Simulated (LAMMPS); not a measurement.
Segregation of Fe to boundaries in Al (fcc) at 0 K.

Computed with classical force field (static), pair style eam/fs, file AlFe_mm.eam.fs, run in LAMMPS.

```tsv
boundary	strongest binding	binding sites	boundary energy
Σ11 symmetric tilt [1-10] (332)	-0.21 eV	27 %	0.417 J/m²
Σ17 symmetric tilt [001] (410)	?	11 %	0.495 J/m²
Σ21 symmetric tilt [111] (4-51)	-0.28 eV	40 %	0.455 J/m²
Σ27 symmetric tilt [1-10] (552)	-0.24 eV	13 %	?
Σ39 symmetric tilt [111] (5-72)	-0.21 eV	13 %	?
symmetric tilt [11-2] (5-12)	-0.12 eV	27 %	0.421 J/m²
Σ51 symmetric tilt [1-10] (772)	-0.18 eV	13 %	0.450 J/m²
symmetric tilt [11-2] (4-21)	-0.24 eV	13 %	0.370 J/m²
Σ89 symmetric tilt [001] (850)	-0.36 eV	?	0.493 J/m²
```

Task: Fill in the missing entries.

Result: 
- Σ39 symmetric tilt [111] (5-72), boundary energy: 0.517 J/m²
- Σ89 symmetric tilt [001] (850), binding sites: 20 %
- Σ27 symmetric tilt [1-10] (552), boundary energy: 0.489 J/m²
- Σ17 symmetric tilt [001] (410), strongest binding: -0.37 eV

Caution: the potential EAM-type AlFe_mm.eam.fs is made for dilute Fe in Al.
